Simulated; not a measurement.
Start of a relaxation of monoclinic HfO2 with Ca and one O vacancy, 48 sites, prepared with a machine-learned potential:

```
CELL_PARAMETERS angstrom
     10.32305     0.00000     0.00000
      0.00000    10.42402     0.00000
     -0.89830     0.00000     5.27654
ATOMIC_POSITIONS crystal
  Ca 0.13599 0.23428 0.70263
  Hf 0.13758 0.73355 0.71389
  Hf 0.64585 0.22717 0.71219
  Hf 0.63850 0.73408 0.70479
  Hf 0.37294 0.25615 0.31742
  Hf 0.36181 0.77496 0.29655
  Hf 0.86470 0.27106 0.29334
  Hf 0.85910 0.77234 0.29637
  Hf 0.37477 0.48791 0.77025
  Hf 0.36118 0.98394 0.79519
  Hf 0.86062 0.48112 0.79723
  Hf 0.86736 0.97976 0.79995
  Hf 0.13611 0.02463 0.20455
  Hf 0.13251 0.53238 0.21908
  Hf 0.64004 0.01903 0.20290
  Hf 0.63441 0.51911 0.21163
  O  0.03741 0.06865 0.84819
  O  0.03526 0.58605 0.85312
  O  0.53532 0.08635 0.84981
  O  0.53666 0.58720 0.84388
  O  0.44193 0.41062 0.12527
  O  0.46773 0.91371 0.15246
  O  0.97198 0.41275 0.14796
  O  0.96538 0.90945 0.16065
  O  0.47318 0.33547 0.65428
  O  0.46546 0.83769 0.65040
  O  0.94995 0.34542 0.63756
  O  0.96092 0.82873 0.65857
  O  0.02850 0.16287 0.32308
  O  0.03046 0.66411 0.35823
  O  0.54272 0.16143 0.35403
  O  0.52839 0.65856 0.35047
  O  0.22839 0.86900 0.98014
  O  0.72627 0.37229 0.97810
  O  0.72450 0.87001 0.97696
  O  0.28189 0.13356 0.03254
  O  0.27357 0.61984 0.02334
  O  0.77473 0.12683 0.02192
  O  0.77092 0.62730 0.03629
  O  0.28498 0.11607 0.51671
  O  0.27343 0.63080 0.52576
  O  0.77914 0.12086 0.52595
  O  0.77045 0.62021 0.52872
  O  0.23680 0.38910 0.45135
  O  0.22224 0.87787 0.47842
  O  0.71083 0.37777 0.46621
  O  0.72252 0.87659 0.47501
```

Level of theory: PBE (plane waves to 420 eV, PAW). Spin–orbit coupling is left out. Its k-point mesh 2×2×4, Fermi–Dirac width 0.01 eV.

Held fixed: nothing of the cell; free forces relaxed under 0.03 eV/Å.

Question: What does it relax into, and how much energy is released?

Answer: The energy falls by 0.821 eV, and the end has space group P1.

```
CELL_PARAMETERS angstrom
     10.37472     0.08011     0.01652
      0.08089    10.49392    -0.00346
     -0.89435    -0.00872     5.27646
ATOMIC_POSITIONS crystal
  Ca 0.14031 0.23715 0.73188
  Hf 0.14243 0.73249 0.71016
  Hf 0.64487 0.23230 0.70552
  Hf 0.64025 0.73178 0.71432
  Hf 0.35628 0.25102 0.32526
  Hf 0.36608 0.77493 0.29203
  Hf 0.87054 0.27064 0.28869
  Hf 0.86818 0.77575 0.30015
  Hf 0.36313 0.48846 0.76755
  Hf 0.36317 0.98199 0.80020
  Hf 0.87140 0.47914 0.79541
  Hf 0.86658 0.98106 0.79667
  Hf 0.13575 0.02179 0.20687
  Hf 0.14716 0.52472 0.21002
  Hf 0.64127 0.02302 0.20364
  Hf 0.66194 0.53177 0.22067
  O  0.03604 0.06615 0.84503
  O  0.04857 0.57521 0.83826
  O  0.53604 0.08789 0.84217
  O  0.53857 0.57949 0.87908
  O  0.29089 0.38420 0.03322
  O  0.47368 0.91393 0.15819
  O  0.97581 0.41769 0.15201
  O  0.96397 0.91751 0.16854
  O  0.47331 0.34271 0.65031
  O  0.46973 0.83354 0.65721
  O  0.94768 0.33335 0.64471
  O  0.96545 0.82593 0.66687
  O  0.03568 0.16918 0.32031
  O  0.04063 0.66784 0.34291
  O  0.53862 0.17585 0.33700
  O  0.53425 0.65089 0.36628
  O  0.23016 0.86988 0.98146
  O  0.73085 0.37611 0.97869
  O  0.72526 0.87204 0.98227
  O  0.28311 0.11983 0.04423
  O  0.28165 0.63388 0.01812
  O  0.77556 0.13020 0.01692
  O  0.78272 0.63418 0.03012
  O  0.28290 0.11575 0.52675
  O  0.28033 0.62773 0.51603
  O  0.77605 0.12037 0.51602
  O  0.78293 0.62356 0.52894
  O  0.23064 0.38880 0.48460
  O  0.22775 0.87739 0.48124
  O  0.71289 0.38283 0.46569
  O  0.72437 0.87671 0.48112
```
